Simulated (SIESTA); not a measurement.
**A short convergence ladder for AgCl (Fm-3m, 2 atoms in the cell)**

```
CELL_PARAMETERS angstrom
      0.00000     2.76112     2.76112
      2.76112     0.00000     2.76112
      2.76112     2.76112     0.00000
ATOMIC_POSITIONS crystal
  Ag 0.00000 0.00000 0.00000
  Cl 0.50000 0.50000 0.50000
```

Base method: GGA PBE, numerical atomic orbitals TZP, PseudoDojo PBE standard norm-conserving potentials (rewritten from UPF to PSML) (SIESTA).

Base settings: XC.functional = GGA; XC.authors = PBE; potentials = PseudoDojo PBE standard; PAO.BasisSize = TZP; PAO.EnergyShift = 0.005 Ry; MeshCutoff = 400 Ry; kgrid.MonkhorstPack = 4 4 4; OccupationFunction = FD; ElectronicTemperature = 0.02 eV; MaxSCFIterations = 150.

Core times come from one kind of shared machine, to one figure; runs under 30 s give none.

**The size of the supercell around a displaced atom**

On AgCl (Fm-3m, 4 atoms in the cell), and larger cells.

Steps: 2 x 1 x 1 supercell, one Ag atom moved by 0.02 angstrom along z; 2 x 2 x 1 supercell, one Ag atom moved by 0.02 angstrom along z; and so on, with the mesh thinned in proportion.

Only quantities that move along the ladder and can be compared are tabulated.

```tsv
atoms	largest change of a force by the displacement (eV/Å)	core time / last (rough)
4	0.0421	0.3
8	0.0436	0.4
16	0.0438	1
```

Smallest size that holds the largest change of a force by the displacement within 0.0005 eV/Å of the last step, with all finer ones: 8, at about 0.4 of the last step's time; the step before is off by 0.0017 eV/Å.

On the base run: the starting cell has typed, rounded lattice constants, without a prior relaxation at this level. Its lattice was rescaled by up to half a per cent. Values carry the incompleteness of an atom-centred basis.

Geometry of the ladder's last step (16 atoms), against the 2-atom cell printed at the top: 2 x 2 x 2 supercell, one Ag atom moved by 0.02 angstrom along z.
